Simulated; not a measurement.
**What uniaxial strain ε_xx = +0.60 % does to BN**

Take BN (space group P6_3/mmc, No. 194; a = 2.506 Å, c = 6.615 Å; layered, stacked along the Cartesian z axis) as the base. Axes: x lies along a and z along c of the hexagonal cell.

Perturbation: the cell is stretched by 0.60 % along x with no lateral relaxation, atoms relaxed at fixed cell.

All numbers come from DFT with PBE-D3(BJ), PAW potentials and a 420 eV plane-wave cutoff, no spin-orbit coupling. k-mesh 15×15×5 (Γ-centred); smearing 0.05 eV (Fermi–Dirac).

```csv
quantity,base,changed,shift
volume per atom,9.00 Å³,9.05 Å³,+0.05 Å³
space group,P6_3/mmc (No. 194),Cmcm (No. 63),–
shortest interatomic distance,144.7 pm,144.9 pm,+0.2 pm
energy relative to the base (free energy F),0 meV/atom,+0.9 meV/atom,+0.9 meV/atom
band gap,4.24 eV,4.21 eV,-0.03 eV
gap character,–,"indirect, k = (0.267, 1/3, 0) in the run's primitive reciprocal basis → S",–
smallest direct gap,4.64 eV,4.61 eV,-0.023 eV
"stress (xx, yy, zz, yz, xz, xy; compression positive)",–,"(-5.20, -1.17, 0.00, 0.00, 0.00, 0.00) GPa",–
```

Cost of the whole job for the changed cell (relaxation, final SCF and bands): about 25 core-seconds (a rough figure).

No phonon test of stability was made. Labels are those of the standard path for the cell's own space group.
